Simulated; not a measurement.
System: interstitial Li in Zn(GaSe2)2 (I-4) (charge state +1). The step: one Li atom jumps by itself; the atom moves 2.54 Å along (0.00, 0.00, 0.23) of the unit cell; the moving atom starts with neighbours 4 Se at 2.47 Å and ends with 2 Ga at 2.96, Ga at 3.05; 2 Se at 2.43, 2 Se at 2.55; 2 Zn at 2.95 Å. DFT values are from the program (plane-wave PAW, 420 eV unless said) in a cell of 56 host sites, spin-restricted, static, with no finite-size correction. The charge state is imposed; whether it is stable for some Fermi level was not computed. Sites that were not tried may lie lower. For the PBE band: the saddle point's order was not checked.

| Level | Forward barrier (eV) | Cost of the band or of the saddle's single point |
|---|---|---|
| CHGNet universal potential (has no charge state), its own band | 0.57 | - |
| PBE, the Γ point alone, band relaxed | 0.84 | about 13 core-minutes (a rough figure) |
| PBE, a 2×2×2 k-point mesh shifted by half a step, same geometries | 0.88 | roughly 7 core-minutes |
| r2SCAN at 500 eV, the Γ point alone, same geometries | [?] | about 2.3 core-minutes (a rough figure) |

**Question.** What belongs in the gaps?

**Answer.** 
- r2SCAN at 500 eV, the Γ point alone, same geometries, Forward barrier (eV): 0.91

The program is a first-principles code.
